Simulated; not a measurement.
DFT, PBE, plane waves, the program's default PAW files: cubic perovskite SrTiO3, atoms displaced (Sr8Ti8O24), 40 atoms. Basis and mesh were picked for this test and aren't claimed converged.

| Property | Value |
|---|---|
| cell | 7.81, 7.81, 7.81 Å; 90, 90, 90° |
| distance to the nearest atom | 1.87 to 2.71 Å |
| task | md |
| k mesh | 2×2×2 |
| hamiltonian.xc | pbe |
| kind of files | paw |
| scf.occupations.method | fixed |
| output.forces | true |
| md.timestep | 1 fs |
| md.n_steps | 12 |
| md.ensemble | nve |
| md.temperature | 600 K |
| md.initial_velocities | maxwell_boltzmann |
| md.seed | 7 |
| memory maximum (--max-ram) | 200GiB |
| accuracy | medium (default) |
| basis.precision | auto (default) |
| basis.xc_grid | 2 (default) |
| scf.eigensolver.kind | auto (default) |
| scf.mixing.algorithm | auto (default) |
| scf.mixing.preconditioner | auto (default) |
| scf.lower_state_search | light (default) |
| k-points after symmetry | 8 |
| bands at the start | 200 |
| electrons | 320 |
| plane waves at Γ | 9315 |
| cutoff (eV) | 420 |
| FFT grid | 54×54×54 |
| symmetry operations | 1 |

Machine: one whole node, Arm Neoverse V2, 96 cores on 1 socket, no SMT, 1 L3 cache group; 94 cores' worth of CPU time may be used.

Wall times, medians of two to five repeats, each run alone on the node (launch to exit). Processes are pinned to neighbouring cores unless said otherwise. The build: release build for Arm (Neoverse V2), one process with threads; another build can shift the numbers. Scratch files lie in a memory file system.

All on 88 threads. The settings tried, from loose to tight:
- scf.convergence.dr2_threshold = 0.0001 eV
- scf.convergence.dr2_threshold = 1e-06 eV
- scf.convergence.dr2_threshold = 4e-08 (default)
- scf.convergence.dr2_threshold = 1e-09 eV

The tightest serves as the yardstick; it is not itself proven converged.

Question: Which is the loosest of these settings from which on the result stays within 1.0 meV/atom in energy, 10 meV/Å in forces (largest component) of the tightest, and what does it save?

Answer: scf.convergence.dr2_threshold = 0.0001 eV, the loosest tried: 9.5 s against 14 s.

```csv
setting,wall time,difference in energy,difference in forces (largest component)
scf.convergence.dr2_threshold = 0.0001 eV,9.5 s,under 1 meV/atom,1.8 meV/Å
scf.convergence.dr2_threshold = 1e-06 eV,11 s,under 1 meV/atom,0.12 meV/Å
scf.convergence.dr2_threshold = 4e-08 (default),12 s,under 1 meV/atom,0.074 meV/Å
scf.convergence.dr2_threshold = 1e-09 eV,14 s,—,—
```

Keys are those of the program.
